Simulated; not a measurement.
Results of LDA (PAW) for CsCl-type ErAg.

Run with plane-wave cutoff 500 eV, 16×16×16 k mesh, Fermi–Dirac smearing 0.1 eV, spin-polarised start, scalar-relativistic PAW data made under PBE.

Cell (relaxed at this level):

```
CELL_PARAMETERS angstrom
      3.52780     0.00000     0.00000
      0.00000     3.52780     0.00000
      0.00000     0.00000     3.52780
ATOMIC_POSITIONS crystal
  Er 0.50000 0.50000 0.50000
  Ag 0.00000 0.00000 0.00000
```

What does this level give for the magnetic moment (largest site, within a sphere)?


- magnetic moment (largest site, within a sphere) = 2.41 μB

The run finds no gap.

Note: the magnetic order was assumed, not searched for or taken from measurement; the 4f shell is treated without U or exact exchange, so its levels and filling can be wrong.

Moments are spin moments.

Spin–orbit coupling is not included.

It cost around 4 core-minutes (rough) of CPU time.

The program is a code for electronic structure.
